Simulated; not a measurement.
The starting structures come from a database of crystals and need not be the phases stable at ambient conditions.

# Evanescent states of Tl$_{2}$O (R-3m, not sure to be the ambient phase, 6 atoms a cell, 23.1 Å³ an atom, -2 GPa at this level) along the normal of (110)

The numbers are results of PBEsol (plane waves, PAW), not measurements.

The gap is the functional's own. No spin-orbit coupling. Mid-gap values are interpolated on the energy grid.

Energies count from the valence-band top; κ is the least over a 6×4 mesh across the current.

```json
[
 {"E (eV)": "0.03", "κ (1/Å)": "0.068", "where": "off Γ"},
 {"E (eV)": "0.07", "κ (1/Å)": "0.072", "where": "off Γ"},
 {"E (eV)": "0.12", "κ (1/Å)": "0.068", "where": "off Γ"},
 {"E (eV)": "0.17", "κ (1/Å)": "0.062", "where": "off Γ"},
 {"E (eV)": "0.23", "κ (1/Å)": "0.053", "where": "off Γ"},
 {"E (eV)": "0.28", "κ (1/Å)": "0.041", "where": "off Γ"},
 {"E (eV)": "0.33", "κ (1/Å)": "0.021", "where": "off Γ"}
]
```

How thick must the barrier be to attenuate the transmission by 10^6 when the electrodes' Fermi level lies at 0.12 eV, and what attenuation does that film give at 0.28 eV?

d = 6 ln 10 / (2 × 0.068) = 101.6 Å. At 0.28 eV it gives 6 × 0.041/0.068 = 3.6 decades.
